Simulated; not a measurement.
Consider Nb in the bcc (W type) structure (space group Im-3m, No. 229; a = 3.310 Å).

Calculations: PBE (PAW, no spin-orbit coupling).

One change was made to it. Results:

The density decreases by 2.23 g/cm³ (8.51 g/cm³ → 6.28 g/cm³); the shortest interatomic distance shrinks by 27.06 pm, from 286.6 pm to 259.6 pm.

Task: Which change produced these results?
(A) Nb → Y
(B) Nb → Mo
(C) Nb → V

Result: C, Nb → V. For comparison, the density in the other runs: Nb → Y gives 4.47 g/cm³; Nb → Mo gives 10.09 g/cm³.

Whether these cells are dynamically stable was not tested. As relaxed here, Y is a hypothetical phase, not in the database extracts checked. Seeded moments were not kept for Nb → V. The final runs are not spin-polarised. Y has a high density of states at the Fermi level and may be magnetic at this level.
